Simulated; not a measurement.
A run: SnS; r2SCAN+rVV10, no SOC.

Input:

Input:
```yaml
crystal:
  lattice:
    - [11.1836158295, 0, 0]
    - [0, 3.957003357, 0]
    - [0, 0, 4.4414824671]
  atoms:
    - { symbol: Sn, position: [0.1186689238, 0.25, 0.1282795812] }
    - { symbol: Sn, position: [0.3813310762, 0.75, 0.6282795812] }
    - { symbol: Sn, position: [0.8813310762, 0.75, 0.8717204188] }
    - { symbol: Sn, position: [0.6186689238, 0.25, 0.3717204188] }
    - { symbol: S, position: [0.8500238562, 0.25, 0.4849902596] }
    - { symbol: S, position: [0.6499761438, 0.75, 0.9849902596] }
    - { symbol: S, position: [0.1499761438, 0.75, 0.5150097404] }
    - { symbol: S, position: [0.3500238562, 0.25, 0.0150097404] }
basis: { ecutwfc: 500, ecutrho_ratio: 4, xc_grid: 4, fft_grid_basis: typed }
kpoints: { mp_grid: { grid: [3, 8, 8] } }
hamiltonian:
  xc: r2scan
  dispersion: rvv10
  pseudopotentials: { kind: paw }
scf: { occupations: { method: fermi_dirac, width: 0.05 }, convergence: { dr2_threshold: 0.0000000008 } }
output: { forces: true, stress: true }
```

Output (explanatory and most iteration lines left out):

```
Pseudopotential: Sn, paw, valence charge 14
Pseudopotential: S, paw, valence charge 6
Crystal: 8 atoms, lattice volume = 196.552 Å³
Basis set: ecut = 500 eV, 4967 PW (Γ), exchange–correlation on 360×120×144 points (64 copies of the dense FFT grid, shifted against one another)
Bands: 48, of which v1, the nominal top of the filled ones, is band 40 counted from 1 (39 counted from 0)
Symmetry: 8 space group operations
Space group: Pnma (ITA 62), of the structure as read, at distance tolerance 5.8e-5 Å
k-points: 50 of 192
Functional: x = r2scan, c = r2scan + rvv10(b = 11.95, C = 0.0093); τ floored in thin density (d = 2e-4 eV/Å³)
SCF iter   1: F=—  HF=-27771.804836 eV  |F-HF|=—  |Δ(HF+E_count)|=         —  Δρ=5.96e-3  dr2=7.28e-2  dr2_τ=1.78e-2  ethr=1.77e-3  ⟨swp⟩=7.3  Hψ=10066  notcnv=0  defer=1
SCF iter   2: F=—  HF=-27771.854860 eV  |F-HF|=—  |Δ(HF+E_count)|=   5.00e-2  Δρ=2.72e-3  dr2=1.15e-2  dr2_τ=7.35e-4  ethr=9.09e-5  ⟨swp⟩=3.0  Hψ=5071  notcnv=0  defer=108
SCF 1 converged in 8 iterations: F = -27771.856059 eV  dr2 = 7.26e-10
SCF converged after 8 iterations
Free energy (F): -27771.856059 eV
Internal energy: -27771.856058 eV  (E = F + TS)
E sigma→0 (E₀):  -27771.856058 eV
Entropy (-TS):   -0.000001 eV (-0.000 meV/atom)
Fermi energy:    8.555294 eV
--- Forces (eV/Å), atoms counted from 1 ---
  atom   1  Sn     0.00044006    -0.00000000     0.00022952
  atom   2  Sn    -0.00044006    -0.00000000     0.00022952
  atom   3  Sn    -0.00044006     0.00000000    -0.00022952
  atom   4  Sn     0.00044006     0.00000000    -0.00022952
  atom   5  S      0.00005316    -0.00000000    -0.00005232
  atom   6  S     -0.00005316    -0.00000000    -0.00005232
  atom   7  S     -0.00005316     0.00000000     0.00005232
  atom   8  S      0.00005316     0.00000000     0.00005232
--- Stress (GPa, compression-positive) ---
       -0.004343       0.000000       0.000000
        0.000000      -0.001367      -0.000000
        0.000000      -0.000000      -0.000774
  P = ⅓ Tr σ = -0.0022 GPa (-0.022 kbar)
```

Whether these cells are dynamically stable was not tested. The cell is SnS in the GeS type structure (space group Pnma, No. 62; layered, stacked along the Cartesian x axis).
